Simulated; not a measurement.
## AlNi₃ (space group P6_3/mmc, No. 194; weakly magnetic (sensitive to the mesh))

```
CELL_PARAMETERS angstrom
      5.00438     0.00000     0.00000
     -2.50219     4.33392     0.00000
      0.00000     0.00000     4.02655
ATOMIC_POSITIONS crystal
  Al 0.66667 0.33333 0.25000
  Al 0.33333 0.66667 0.75000
  Ni 0.32870 0.16435 0.75000
  Ni 0.67130 0.83565 0.25000
  Ni 0.16435 0.32870 0.25000
  Ni 0.83565 0.67130 0.75000
  Ni 0.83565 0.16435 0.75000
  Ni 0.16435 0.83565 0.25000
```

All numbers come from Kohn–Sham DFT with the PBEsol functional, run with PAW and 420 eV plane waves, no spin-orbit coupling. Settings: 11×11×12 k-points, 0.05 eV Fermi–Dirac smearing.

```yaml
volume_per_atom: 10.92 Å³
density: 7.72 g/cm³
band_gap: zero
magnetic_state: weakly magnetic (sensitive to the mesh)
total_energy: -4485.300 eV/atom (σ→0; compares only within this code and set-up)
```

This hexagonal cell is a hypothetical polymorph: real Ni₃Al is cubic, with the L1₂ structure. Other magnetic orders were not ruled out. Whether these cells are dynamically stable was not tested. Seeded moments were not kept for the base.
